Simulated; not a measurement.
The parent structure is BaS in the rock salt structure (space group Fm-3m, No. 225; a = 6.429 Å). Axes: x, y, z lie along the cube axes.

Structures relaxed with PBE/PAW, no spin-orbit coupling.

Base:

Simulated powder pattern, Mo Kα, λ = 0.71073 Å (kinematic, ideal powder, no thermal factors, no anomalous dispersion; the 10 strongest lines at most, above 2 %, up to 2θ = 40°):

| 2θ (°) | I/Imax (%) | hkl |
|---|---|---|
| 10.99 | 64 | (111) |
| 12.69 | 100 | (200) |
| 17.99 | 80 | (220) |
| 21.13 | 38 | (311) |
| 22.08 | 30 | (222) |
| 25.55 | 15 | (400) |
| 27.88 | 17 | (331) |
| 28.62 | 41 | (420) |
| 31.42 | 31 | (422) |
| 38.74 | 20 | (600) |

Modification: compressive biaxial strain of 2.50 % in the plane normal to [001], as in epitaxy on a mismatched substrate; the out-of-plane cell vector and the atoms relax.

### Question
How do the reflections move or split?

### Answer

Simulated powder pattern, Mo Kα, λ = 0.71073 Å (kinematic, ideal powder, no thermal factors, no anomalous dispersion; the 10 strongest lines at most, above 2 %, up to 2θ = 40°):

```tsv
2θ (°)	d (Å)	I/Imax (%)	hkl
11.14	3.661	99	(111)
12.57	3.247	55	(002)
13.02	3.134	100	(200)
18.13	2.255	83	(202)
18.46	2.216	40	(220)
21.61	1.896	38	(311)
22.39	1.830	46	(222)
28.54	1.442	22	(204)
32.06	1.287	31	(422)
39.14	1.061	23	(424)
```

The indices refer to the base's conventional cell; one index is shown for lines that coincide. The space group is now I4/mmm (No. 139).

Stability against distortions was not tested.
